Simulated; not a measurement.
Consider the following.

Host crystal: rock-salt MgO, with a band gap (PBE, scalar-relativistic without spin-orbit coupling).

End structure of Li on the 1x1 (100) surface of rock-salt MgO (cut with top plane Mg + O), one in a 2x2 cell, started at the site 'top O':

```yaml
crystal:
  lattice:
    - [6.01553, 0.00000, 0.00000]
    - [0.00000, 6.01553, 0.00000]
    - [0.00000, 0.00000, 25.50000]
  atoms:
    - { symbol: Mg, position: [0.25000, 0.25000, 0.37584] }
    - { symbol: Mg, position: [0.25000, 0.75000, 0.37584] }
    - { symbol: Mg, position: [0.75000, 0.25000, 0.37584] }
    - { symbol: Mg, position: [0.75000, 0.75000, 0.37584] }
    - { symbol: O, position: [0.00000, 0.00000, 0.37390] }
    - { symbol: O, position: [0.00000, 0.50000, 0.37390] }
    - { symbol: O, position: [0.50000, 0.00000, 0.37390] }
    - { symbol: O, position: [0.50000, 0.50000, 0.37390] }
    - { symbol: Mg, position: [0.00000, 0.00000, 0.45809] }
    - { symbol: Mg, position: [0.00000, 0.50000, 0.45809] }
    - { symbol: Mg, position: [0.50000, 0.00000, 0.45809] }
    - { symbol: Mg, position: [0.50000, 0.50000, 0.45809] }
    - { symbol: O, position: [0.25000, 0.25000, 0.45846] }
    - { symbol: O, position: [0.25000, 0.75000, 0.45846] }
    - { symbol: O, position: [0.75000, 0.25000, 0.45846] }
    - { symbol: O, position: [0.75000, 0.75000, 0.45846] }
    - { symbol: Mg, position: [0.25000, 0.25000, 0.54126] }
    - { symbol: Mg, position: [0.25000, 0.75000, 0.54209] }
    - { symbol: Mg, position: [0.75000, 0.25000, 0.54209] }
    - { symbol: Mg, position: [0.75000, 0.75000, 0.54162] }
    - { symbol: O, position: [0.00179, 0.00179, 0.54174] }
    - { symbol: O, position: [0.00179, 0.49821, 0.54174] }
    - { symbol: O, position: [0.49821, 0.00179, 0.54174] }
    - { symbol: O, position: [0.49821, 0.49821, 0.54174] }
    - { symbol: Mg, position: [0.99503, 0.99503, 0.62497] }
    - { symbol: Mg, position: [0.99503, 0.50497, 0.62497] }
    - { symbol: Mg, position: [0.50497, 0.99503, 0.62497] }
    - { symbol: Mg, position: [0.50497, 0.50497, 0.62497] }
    - { symbol: O, position: [0.25000, 0.25000, 0.63441] }
    - { symbol: O, position: [0.25000, 0.75000, 0.62474] }
    - { symbol: O, position: [0.75000, 0.25000, 0.62474] }
    - { symbol: O, position: [0.75000, 0.75000, 0.62434] }
    - { symbol: Li, position: [0.25000, 0.25000, 0.70731] }
```

Model: 33-atom slab, 6.4 Å thick at the start under the adsorbate (thin: gaps and levels are the slab's own), 3x3x1 mesh, Fermi-Dirac 0.01 eV, dipole correction, 16 atoms held, the rest relaxed; start symmetry kept, larger cells not searched; spin-polarised, ending with about 0.1 μB a cell, a value that depends on the mesh; orders that need a larger cell were not tried, no spin-orbit, no U, no dispersion correction. The slab shows no gap over 0.04 eV on its mesh. At the end Li sits on top of one O at 1.86 Å, with the four nearest Mg at 3.02 Å. In PBE it is, or lies within 0.03 eV of, the lowest of the starts that converged.

A negative adsorption energy means that the adsorbate is more stable on the surface than in its reference.

Question: Predict the adsorption energy against an atom of bcc Li from the program with PBE.

Answer: 0.90 eV

Question: Predict the change of the step from the bottom to the top vacuum level, against the clean slab from PBE.

Answer: 1.25 eV
